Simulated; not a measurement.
H interstitial (metastable zinc-blende GaN host)

These are PBE, PAW (plane waves to 420 eV) values and carry that method's errors. The supercell holds 64 host sites (2×2×2 repeats of the unit cell), with a 2×2×2 shifted k-point sampling for the final energies. Site at the start: void with 4N nearest. Charged cells carry a point-charge image correction with potential alignment at far atoms. Dielectric constants: PBE linear response of the host. Host gap at this level: 1.54 eV. Finite-size and sampling errors can reach tenths of an eV here. The semilocal functional narrows the gap, so deep levels can fall outside it. Spin–orbit coupling is left out. Each state is the lowest found from its start.

Formation energies E_f are given with the Fermi level at the valence-band maximum. Chemical conditions: Ga-rich (Δμ(H) = -0.045 eV, bounded by NH3 molecule; only phases computed here count, gases as isolated molecules at 0 K); N-rich (Δμ(H) = -0.34 eV, bounded by NH3 molecule; only phases computed here count, gases as isolated molecules at 0 K). Reference phases: H: H2 molecule in a box.

The name describes the start; the neighbours show where the added atom ended.

```csv
charge,moment (μB),largest move off a lattice site (Å),neighbours of the added atom at the end (Å),image correction with alignment (eV),"E_f, Ga-rich (eV)","E_f, N-rich (eV)"
+1,not spin-polarised,0.16,"N 1.04, Ga 2.09, Ga 2.09, Ga 2.09, N 2.33, N 2.33, N 2.34",0.19,0.14,0.43
0*,fractional,0.18,"N 1.04, Ga 2.09, Ga 2.09, Ga 2.09, N 2.32, N 2.33, N 2.33",–,–,–
−1*,not spin-polarised,0.22,"N 1.04, Ga 2.10, Ga 2.10, Ga 2.10, N 2.31, N 2.31, N 2.31",–,–,–
```

* At this level the carrier isn't localised at the defect: at charge 0 electrons occupy the conduction band; at charge −1 electrons occupy the conduction band. Such a state is shallow or no state of the defect, and this cell gives it no level.

Starting moments that weren't kept: charge 0 began with 1 μB and ended with 0.5.

Only this starting site was tried, with one start per charge. Hydrogen may sit lower elsewhere, above all at charge −1, where it prefers to be near Ga, so these rows don't rule out a localised negative state.

Flagged in the runs: a doubtful potential alignment.
